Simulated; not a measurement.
**Brucite Mg(OH)2 (model structure)**

Level of theory: PBEsol (PAW).

Cell: relaxed at this level.

| Item | Result |
|---|---|
| interlayer binding energy | 21.9 meV/Å² |
| layer repeat distance | 4.579 Å |
| gap between the layers | 0.555 Å |

Static lattice: no zero-point or thermal effects.

The result took around 80 core-seconds (rough).

A model structure was made by putting elements into a prototype or built by hand; here it ended with the formula and space group of a phase in our tables.
